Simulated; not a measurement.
# Li3Sb (Fm-3m, No. 225, 4 atoms in the cell; start COD 1011380)

Level of theory: G0W0@PBEsol (hard PAW, contour deformation, complete-basis limit).

Numerical settings: largest k mesh 6×6×6 (not extrapolated in the mesh).

Cell (measured lattice):

Li3Sb is taken in the cubic space group Fm-3m (No. 225), Pearson symbol cF16. Lattice parameters: a = 6.5590 Å, b = 6.5590 Å, c = 6.5590 Å, α = 90.00°, β = 90.00°, γ = 90.00°. Li1 on 4b has 6 Sb at 3.280 Å (octahedral). Li2 on 8c is surrounded by 4 Sb at 2.840 Å (tetrahedral). Sb on 4a is coordinated by 8 Li at 2.840 Å and 6 Li at 3.280 Å. (Neighbours: up to the widest gap in distance over summed covalent radii, below 1.35, at either atom; cation-cation and far metal-metal contacts left out.)
(The calculation used a cell of 4 atoms; values per cell refer to that cell.)

```json
{
  "band_gap": "1.40 eV"
}
```

Note: cell and atoms aren't relaxed at this level; the gap holds a correction of +0.11 eV to the complete basis.

Spin–orbit coupling is not included; with these elements it can move the gap by several tenths of an eV or more.

Computed values are for the static lattice.

The program is a quantum-chemistry and plane-wave code.
